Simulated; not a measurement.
Adsorption energy and surface dipole of H on the 1x1 (110) surface of bcc W, one in a 2x2 cell, started at the site 'bridge W-W (span 2.8 Å)', worked from the runs' numbers; total energies count from the potentials' own zero.

These are PBE (plane waves to 420 eV, PAW) values and carry that method's errors.

Model: 17-atom slab, 6.6 Å thick at the start under the adsorbate (thin: gaps and levels are the slab's own), 6x6x1 mesh, Fermi-Dirac 0.1 eV, dipole correction, 8 atoms held, the rest relaxed; start symmetry kept, larger cells not searched; no spin, no spin-orbit, no U, no dispersion correction. At the end it is bonded to 2 W. In PBE this state lies 0.09 eV over the lowest of the starts that converged ('hollow W-W-W').

| quantity | value |
|---|---|
| slab with the adsorbate | -166162.077 eV |
| clean slab, same cell and mesh | -166145.498 eV |
| reference, ½ H2(g) | -15.872 eV |
| area of the cell | 28.68 Å² |
| change of the step from the bottom to the top vacuum level | -0.023 eV |

What is the adsorption energy against this reference?

E(slab + adsorbate) − E(slab) − E(reference) = -0.71 eV, so in this state the adsorbate is more stable than in the reference, at a coverage of 3.49 a nm².
